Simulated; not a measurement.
The reference is GaSb in the rock salt structure (space group Fm-3m, No. 225; a hypothetical phase, not in the database extracts checked).

```yaml
crystal:
  lattice:
    - [0.00000, 2.85486, 2.85486]
    - [2.85486, 0.00000, 2.85486]
    - [2.85486, 2.85486, 0.00000]
  atoms:
    - { symbol: Ga, position: [0.00000, 0.00000, 0.00000] }
    - { symbol: Sb, position: [0.50000, 0.50000, 0.50000] }
```

Method: PBE-D3(BJ), PAW, cutoff 420 eV, no SOC.

For the base:

The shortest interatomic distance comes out as 2.855 Å.

Now apply this change: the layers are restacked (one layer a cell, next layer not shifted, start P4/mmm; a/√3 is a third of the long diagonal of a hexagonal layer's cell, and shifts in brackets are in units of the in-plane vectors) and relaxed.

Starting cell:

```
CELL_PARAMETERS angstrom
      0.00000     0.00000    -2.85486
     -4.03738     0.00000     0.00000
      0.00000     4.03738     0.00000
ATOMIC_POSITIONS crystal
  Ga 0.00000 0.00000 0.00000
  Sb 0.00000 0.50000 0.50000
```

Problem. Estimate the effect on the shortest interatomic distance.

Solution. The shortest interatomic distance shrinks by 0.0114 Å to 2.843 Å.

Problem. Predict the new gap between layers.

Solution. The gap between layers is 2.96 Å.

Whether these cells are dynamically stable was not tested. The base started in Pnma and relaxed to Fm-3m at this level. All final runs are without spin polarisation.
